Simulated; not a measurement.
**ZrCl₄ (P2/c, No. 13)**

These are r²SCAN+rVV10 (PAW) values and carry that method's errors.

Settings: plane-wave cutoff 500 eV, 8×6×8 k mesh (along the axes of the cell as run), Fermi–Dirac smearing 0.05 eV, scalar-relativistic PAW data made under PBE.

Cell: relaxed at this level.

| Quantity | Result |
|---|---|
| equilibrium volume per atom | 27.20 Å³/atom |
| band gap | 3.92 eV (on the SCF k mesh) |

Spin–orbit coupling is not included.

Computed values are for the static lattice.
